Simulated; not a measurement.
System: N vacancy in rock-salt TiN (neutral cell). The step: one N atom jumps into the vacancy from a nearby N site; the atom moves 2.98 Å along (0.00, 0.50, 0.50) of the unit cell; the moving atom starts with neighbours 2 Ti at 2.09, 2 Ti at 2.12, 2 Ti at 2.13 Å and ends with 2 Ti at 2.09, 2 Ti at 2.12, 2 Ti at 2.13 Å. DFT values are from the program (plane-wave PAW, 420 eV unless said) in a cell of 64 host sites, spin-restricted, static, with no finite-size correction. Forms of the defect that were not tried may lie lower. For the PBE band: the saddle point's order was not checked, and it lies on a symmetry element of the cell, where a band can be held.

```json
[
 {"Level": "CHGNet universal potential (has no charge state), its own band", "Forward barrier (eV)": "1.77", "Cost of the band or of the saddle's single point": "-"},
 {"Level": "PBE, a 2×2×2 k-point mesh shifted by half a step, band relaxed", "Forward barrier (eV)": "3.45", "Cost of the band or of the saddle's single point": "about 2.4 core-hours (a rough figure)"},
 {"Level": "PBE, a 4×4×4 k-point mesh shifted by half a step, same geometries", "Forward barrier (eV)": "3.47", "Cost of the band or of the saddle's single point": "roughly 16 core-minutes"},
 {"Level": "r2SCAN at 500 eV, a 2×2×2 k-point mesh shifted by half a step, same geometries", "Forward barrier (eV)": "___", "Cost of the band or of the saddle's single point": "around 5 core-minutes (rough)"}
]
```

### Question
Complete the blanks.

### Answer

- r2SCAN at 500 eV, a 2×2×2 k-point mesh shifted by half a step, same geometries, Forward barrier (eV): 3.67

The program is an electronic-structure code.
